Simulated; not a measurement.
Run on CrO (P1, 4 atoms in the cell): relaxation of the atoms.

Level of theory: LDA (PW92), default PAW files made with PBE (plane waves).

The change in words: one atom moved by 0.15 angstrom; relax: default → atoms; relax.f_tol: default → 0.001 eV/Å. Reference geometry:
```
CELL_PARAMETERS angstrom
      2.09491    -2.10098     0.00000
      2.09491     2.10098     0.00000
     -0.01257     0.00000     5.26368
ATOMIC_POSITIONS crystal
  Cr 0.00000 0.50000 0.00000
  Cr 0.50000 0.00000 0.50000
  O  0.49863 0.50137 0.75000
  O  0.50137 0.49863 0.25000
```
Moments meant for the start (each program seeds them in its own way; μB, in the order of the atoms Cr Cr O O): 3.0 3.0 0.0 0.0.

Reference input (self-consistent single point, DFT, LDA (PW92), plane waves, default PAW files made with PBE): basis.ecutwfc = 420 eV; kpoints.mp_grid.grid = 8 8 4; hamiltonian.xc = lda; hamiltonian.pseudopotentials = {kind: paw} (the program's default PAW files); magnetization.spin_polarized = true; scf.occupations.method = gaussian; scf.occupations.width = 0.1 eV. This run's input differs from it in these lines:

```diff
@@ -7,3 +7,3 @@
   atoms:
-    - { symbol: Cr, position: [0.000000, 0.500000, 0.000000], spin: 3.0 }
+    - { symbol: Cr, position: [0.000085, 0.500085, 0.028497], spin: 3.0 }
     - { symbol: Cr, position: [0.500000, 0.000000, 0.500000], spin: 3.0 }
@@ -26,2 +26,4 @@
     width: 0.1 eV
+relax:
+  f_tol: 0.001
 output:
```

The program printed (abridged):

```
   [... SCF lines of the steps left out ...]
relax step   1: F+E_penalty+E_count = -7756.31840569 eV  Δ(F+E_penalty+E_count) = +0.000e0 eV  max|allowed force component| = 1.425e0 eV/Å  Δτ_max = 0.0000 Å  (21 SCF iters, dr2 threshold 1.00e-7 eV, accepted)
relax step   2: F+E_penalty+E_count = -7756.35896938 eV  Δ(F+E_penalty+E_count) = -4.056e-2 eV  max|allowed force component| = 1.081e0 eV/Å  Δτ_max = 0.0249 Å  (9 SCF iters, dr2 threshold 1.00e-4 eV, accepted)
relax step   3: F+E_penalty+E_count = -7756.42031417 eV  Δ(F+E_penalty+E_count) = -6.134e-2 eV  max|allowed force component| = 9.634e-3 eV/Å  Δτ_max = 0.0868 Å  (11 SCF iters, dr2 threshold 7.30e-5 eV, accepted)
relax step   4: F+E_penalty+E_count = -7756.42032101 eV  Δ(F+E_penalty+E_count) = -6.844e-6 eV  max|allowed force component| = 9.585e-3 eV/Å  Δτ_max = 0.0000 Å  (7 SCF iters, accepted)
relax step   5: F+E_penalty+E_count = -7756.42033164 eV  Δ(F+E_penalty+E_count) = -1.062e-5 eV  max|allowed force component| = 1.239e-4 eV/Å  Δτ_max = 0.0010 Å  (11 SCF iters, dr2 threshold 5.74e-9 eV, accepted)
relax step   6: F+E_penalty+E_count = -7756.42033164 eV  Δ(F+E_penalty+E_count) = -2.601e-10 eV  max|allowed force component| = 1.224e-4 eV/Å  Δτ_max = 0.0000 Å  (2 SCF iters, accepted)
the relaxation's final electronic state is not compared with the one that a single-point calculation of its input finds at the relaxed geometry …
Stability not checked: this state was not tested for a lower state beside it, because too few of the mixer's solves of this state at the end of the SCF gave a …
Magnetization: 0.0000 μB (20.0000 up, 20.0000 down)
Absolute magnetization: 6.1545 μB (∫|ρ↑−ρ↓|, with the PAW one-centre terms)
Spin contamination: 2.9592 ħ² per cell (⟨S²⟩ above its minimum at these occupations)
   [... lines left out ...]
Free energy (F): -7756.420332 eV
Fermi energy:    11.707747 eV
   [... lines left out ...]
  atoms:
    - { symbol: Cr, position: [2.364676657063994e-5, 0.5000226327072406, 0.0071263602174530425] }
    - { symbol: Cr, position: [0.5000158178719846, 2.112821701097823e-5, 0.5071232698122828] }
    - { symbol: O, position: [0.49940332734446957, 0.5006401465672607, 0.7571232846901961] }
    - { symbol: O, position: [0.5006422080169752, 0.4994010925084878, 0.257124085280068] }
```

The run converged. 

Summary of the result:
| Property | Value |
|---|---|
| Free energy E − TS (on the zero of these files) | -7756.4203 eV |
| Fermi level (on the code's own zero) | 11.71 eV |
| Pressure | -14.61 GPa |
| Size of the cell's spin moment | 0.00 μB |
| Relaxation steps | 6 |

The starting cell comes from a database of computed structures (which also holds hypothetical and non-ambient phases and stackings), without a prior relaxation at this level. Its lattice was rescaled by up to half a per cent. For this run, on top of that: one atom moved by 0.15 angstrom. The magnetic order is the one reached from the typed start; others were not searched systematically. The start was ferromagnetic, but the run ended antiferromagnetic, with moments of +2.35 and -2.35 μB on the two Cr atoms; the energy, pressure and relaxed positions belong to that order. The program's pressure includes its estimate of the finite-basis (Pulay) stress. Without the estimate this run gives -15.43 GPa.

Cost on one core of a shared machine: roughly 5 min.

Keys are those of the program.
